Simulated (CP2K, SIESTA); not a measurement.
A CP2K input for a self-consistent single point of TlCl (P1, 2 atoms in the cell) (DFT PBE, GPW, DZVP-MOLOPT-SR-GTH basis, GTH-PBE potentials (GTH_POTENTIALS)):

```
&GLOBAL
  PROJECT bulk
  RUN_TYPE ENERGY_FORCE
  PRINT_LEVEL MEDIUM
&END GLOBAL
&FORCE_EVAL
  METHOD Quickstep
  STRESS_TENSOR ANALYTICAL
  &DFT
    BASIS_SET_FILE_NAME BASIS_MOLOPT
    POTENTIAL_FILE_NAME GTH_POTENTIALS
    &QS
      METHOD GPW
      EPS_DEFAULT 1E-10
    &END QS
    &MGRID
      CUTOFF 500
      REL_CUTOFF 40
      NGRIDS 5
    &END MGRID
    &SCF
      SCF_GUESS ATOMIC
      EPS_SCF 1E-7
      MAX_SCF 100
      ADDED_MOS 5
      &DIAGONALIZATION
        ALGORITHM STANDARD
      &END DIAGONALIZATION
      &MIXING
        METHOD BROYDEN_MIXING
        ALPHA 0.3
        NBUFFER 8
        BETA 1
      &END MIXING
      &SMEAR ON
        METHOD FERMI_DIRAC
        ELECTRONIC_TEMPERATURE [K] 232.09
      &END SMEAR
    &END SCF
    &KPOINTS
      SCHEME MONKHORST-PACK 7 7 7
    &END KPOINTS
    &XC
      &XC_FUNCTIONAL PBE
      &END XC_FUNCTIONAL
    &END XC
    &PRINT
      &MO
        EIGENVALUES T
        OCCUPATION_NUMBERS T
        NDIGITS 8
        FILENAME mo
        &EACH
          QS_SCF 0
        &END EACH
        ADD_LAST NUMERIC
      &END MO
      &MULLIKEN ON
      &END MULLIKEN
    &END PRINT
  &END DFT
  &SUBSYS
    &CELL
      A 3.84000000 0.00000000 0.00000000
      B 0.00000000 3.84000000 0.00000000
      C 0.00000000 0.00000000 3.84000000
      PERIODIC XYZ
    &END CELL
    &COORD
      SCALED
      Tl       0.00453400     0.00601800    -0.00096100
      Cl       0.49546600     0.49398200     0.50096100
    &END COORD
    &KIND Tl
      BASIS_SET DZVP-MOLOPT-SR-GTH-q13
      POTENTIAL GTH-PBE-q13
    &END KIND
    &KIND Cl
      BASIS_SET DZVP-MOLOPT-SR-GTH-q7
      POTENTIAL GTH-PBE-q7
    &END KIND
  &END SUBSYS
  &PRINT
    &FORCES ON
    &END FORCES
    &STRESS_TENSOR ON
    &END STRESS_TENSOR
  &END PRINT
&END FORCE_EVAL
```

Q: Write the same calculation as an input for SIESTA.

A: This is the input that was run; spellings and numerical settings could be chosen otherwise.

```
# files in the folder: Tl.psml Cl.psml (PseudoDojo PBE standard)
SystemName  TlCl
SystemLabel TlCl

NumberOfAtoms                2
NumberOfSpecies              2
%block ChemicalSpeciesLabel
  1 81 Tl
  2 17 Cl
%endblock ChemicalSpeciesLabel
LatticeConstant              1.0 Ang
%block LatticeVectors
     3.840000000    0.000000000    0.000000000
     0.000000000    3.840000000    0.000000000
     0.000000000    0.000000000    3.840000000
%endblock LatticeVectors
AtomicCoordinatesFormat      Ang
%block AtomicCoordinatesAndAtomicSpecies
     0.017410560    0.023109120   -0.003690240  1
     1.902589440    1.896890880    1.923690240  2
%endblock AtomicCoordinatesAndAtomicSpecies

XC.functional                GGA
XC.authors                   PBE
PAO.BasisSize                DZP
PAO.EnergyShift              0.01 Ry
MeshCutoff                   300 Ry
%block kgrid.MonkhorstPack
    7   0   0  0.0
    0   7   0  0.0
    0   0   7  0.0
%endblock kgrid.MonkhorstPack
OccupationFunction           FD
ElectronicTemperature        20.0 meV

MaxSCFIterations             150
SCF.Mixer.Method             Broyden
SCF.Mixer.Weight             0.2
SCF.Mixer.History            8
SCF.DM.Tolerance             1.0E-04
Diag.ParallelOverK           true
WriteForces                  true
```

Basis settings and potentials, where a program has them, do not carry over. This input uses DFT, GGA PBE, numerical atomic orbitals DZP, PseudoDojo PBE standard norm-conserving potentials (rewritten from UPF to PSML).

The starting cell has typed, rounded lattice constants, without a prior relaxation at this level. For this run, on top of that: atoms moved at random.
